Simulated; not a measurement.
Start of a relaxation of (ZnSe)4/(CdS)5 zinc blende (111) superlattice on Ge (CdS held in this type, which need not be the stable form):

```xyz
18
Lattice="4.0750 0.0000 0.0000 -2.0375 3.5290 0.0000 0.0000 0.0000 30.7211" Properties=species:S:1:pos:R:3 pbc="T T T"
Zn     0.0000     0.0000     0.0000
Se     0.0000     0.0000     2.4783
Zn     0.0000     2.3527     3.3045
Se     0.0000     2.3527     5.7828
Zn     2.0375     1.1763     6.6089
Se     2.0375     1.1763     9.0872
Zn     0.0000     0.0000     9.9133
Se     0.0000     0.0000    12.3917
Cd     0.0000     2.3527    13.2423
S      0.0000     2.3527    15.8678
Cd     2.0375     1.1763    16.7430
S      2.0375     1.1763    19.3685
Cd     0.0000     0.0000    20.2437
S      0.0000     0.0000    22.8692
Cd     0.0000     2.3527    23.7443
S      0.0000     2.3527    26.3698
Cd     2.0375     1.1763    27.2450
S      2.0375     1.1763    29.8705
```

Calculation: PBE (plane waves to 420 eV, PAW). Spin–orbit coupling is left out. Its k-point mesh 9×9×1, Fermi–Dirac width 0.01 eV.

Held fixed: cell quantities a, b, angles; free forces relaxed under 0.02 eV/Å.

Problem. What does it relax into, and how much energy is released?

Solution. The energy falls by 0.275 eV, and the end has space group P3m1, which the start had and the run cannot lower.

```xyz
18
Lattice="4.0750 0.0000 0.0000 -2.0375 3.5290 0.0000 0.0000 0.0000 30.7393" Properties=species:S:1:pos:R:3 pbc="T T T"
Zn     0.0000     0.0000    -0.1033
Se     0.0000     0.0000     2.3785
Zn     0.0000     2.3527     3.1963
Se     0.0000     2.3527     5.6749
Zn     2.0375     1.1763     6.4951
Se     2.0375     1.1763     8.9740
Zn     0.0000     0.0000     9.7885
Se     0.0000     0.0000    12.2577
Cd     0.0000     2.3527    13.3903
S      0.0000     2.3527    15.9321
Cd     2.0375     1.1763    16.8825
S      2.0375     1.1763    19.4342
Cd     0.0000     0.0000    20.3845
S      0.0000     0.0000    22.9359
Cd     0.0000     2.3527    23.8857
S      0.0000     2.3527    26.4373
Cd     2.0375     1.1763    27.3900
S      2.0375     1.1763    29.9532
```
